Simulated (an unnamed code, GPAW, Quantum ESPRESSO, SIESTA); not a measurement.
## One structure in several programs: BaP4Pd2 (I4/mmm, 7 atoms in the cell)

Self-consistent single point.

```xyz
7
Lattice="-3.4219 3.4219 2.9869 3.4219 -3.4219 2.9869 3.4219 3.4219 -2.9869" Properties=species:S:1:pos:R:3 pbc="T T T"
Ba     0.0000     0.0000     0.0000
P      3.4219     1.8739     0.0000
P      0.0000     1.5480     2.9869
P      1.5480     0.0000     2.9869
P      1.8739     3.4219     0.0000
Pd     0.0000     3.4219     1.4934
Pd     3.4219     0.0000     1.4934
```

Shared settings, as the unnamed code writes them: kpoints.mp_grid.grid = 7 7 7; scf.occupations.method = fermi_dirac; scf.occupations.width = 0.136 eV. Potentials and cutoffs stand in the table.

```csv
code,model,pressure (GPa),largest force (eV/Å),cutoff
Quantum ESPRESSO,"LDA (PZ), GBRV 1.5 ultrasoft (LDA) pseudopotentials",-4.49,0.413,40 Ry
GPAW,"LDA (Perdew-Wang 92), GPAW PAW datasets LDA (gpaw-data 1.0.1)",-4.24,0.474,550 eV
SIESTA,"LDA PW92, numerical atomic orbitals DZP, PseudoDojo LDA standard norm-conserving potentials (rewritten from UPF to PSML)",-1.58,0.630,grid 400 Ry
unnamed code,"LDA (PW92), PAW files made with PBE",-4.84,0.435,default
```

On the unnamed code's run: spin polarisation is off.

The spread over the programs that give each value: pressure within 3.26 GPa; largest force within 0.217 eV/Å.

SIESTA uses small atom-centred bases, whose incompleteness enters pressures, forces and empty levels differently from a plane-wave cutoff. The unnamed code's pressure is given at a fixed set of plane waves, as the other plane-wave codes print theirs. The same LDA comes in different parametrisations, which differ slightly. In the pressure, SIESTA (by 2.91) lies more than 1 GPa from the median of the plane-wave programs. In the largest force, SIESTA (0.630 eV/Å) lies well above the plane-wave programs (0.413 to 0.474 eV/Å).

On the base mesh (6 6 6) the same programs gave: the unnamed code pressure -4.83 GPa; Quantum ESPRESSO pressure -4.49 GPa; GPAW pressure -4.24 GPa; SIESTA pressure -1.57 GPa.

The starting cell comes from a database of computed structures (which also holds hypothetical and non-ambient phases and stackings), without a prior relaxation at this level.

Keys are those of the unnamed code.
